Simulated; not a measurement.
Lattice thermal conductivity (direction average) of rock salt LiF from the phonon Boltzmann equation with three-phonon and isotope scattering, DFT at the PBEsol level; third-order constants from a 128-atom supercell out to 4.7 Å, harmonic mesh 8×8×8, k mesh 8×8×8, scattering mesh 21×21×21. Unless called populations, κ holds the coherence term between modes besides the Boltzmann populations.

```tsv
T (K)	κ (W/m/K)
200	26.6
250	20.2
300	16.5
400	12.2
500	9.73
600	8.17
800	?
```

**Question.** Fit a power law y = A x^b to κ (y) against T (x) over the rows shown, predict the withheld row, and say how far to trust it.

**Answer.** With u = ln x and v = ln y, the means are 5.854 and 2.661, Σ(u−ū)(v−v̄) = -0.9459 and Σ(u−ū)² = 0.8856, so the slope is -1.07 and the intercept 8.914. The largest residual of the fit is 0.68. At x = 800 it predicts 5.90; the computed value is 6.28, so the extrapolation misses by -0.38 (-6.1 %). The form of the fit is imposed, not derived, and one withheld row is a single test of it.

Computed at 300 K against measurement: lattice thermal conductivity 16.5 computed, 17.6 measured W/(m K) (-6 %; Cormac Toher, Corey Oses, Jose J. Plata et al., Physical Review Materials (2017), arXiv:1611.05714).  

The result is for a perfect infinite crystal and omits four-phonon processes.

No phase change or melting is allowed for: the numbers belong to this structure as given.

The PAW data sets were generated under PBE and serve the other functionals too.
